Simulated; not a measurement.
**CoAgO2: pressure series**

The parent structure is CoAgO₂ (space group P6_3/mmc, No. 194; a = 2.843 Å, c = 12.245 Å; non-magnetic; a cell from a computed database, its experimental status unchecked).

Cell and atoms are relaxed at each pressure.

Computed with Kohn–Sham DFT with the PBEsol functional, run with PAW and 420 eV plane waves, no spin-orbit coupling.

| pressure (GPa) | volume per atom (Å³/atom) |
|---|---|
| -2 | 10.830 |
| 0 | 10.711 |
| 0.3 | ? |
| 0.7 | 10.671 |
| 1.5 | 10.626 |
| 3 | 10.545 |
| 5 | 10.443 |
| 7.5 | 10.322 |

**Question.** Fit the third-order Birch–Murnaghan form P(V) = (3B₀/2)[(V₀/V)^(7/3) − (V₀/V)^(5/3)]·[1 + (3/4)(B₀′ − 4)((V₀/V)^(2/3) − 1)] (squares taken in P) to the rows shown and predict the withheld row.

**Answer.** Least squares on the printed values gives V₀ = 10.711 Å³/atom, B₀ = 186 GPa, B₀′ = 4.8; this predicts 10.694 Å³/atom, and the run gives 10.694 Å³/atom, in agreement.

Load acts through the strain it causes; cell and atoms are relaxed under it. No phonon test of stability was made. Competing high-pressure phases were not computed. Starting moments died away, wholly or in part, for the base; another magnetic solution may exist. No Hubbard U is applied. All final runs are without spin polarisation.
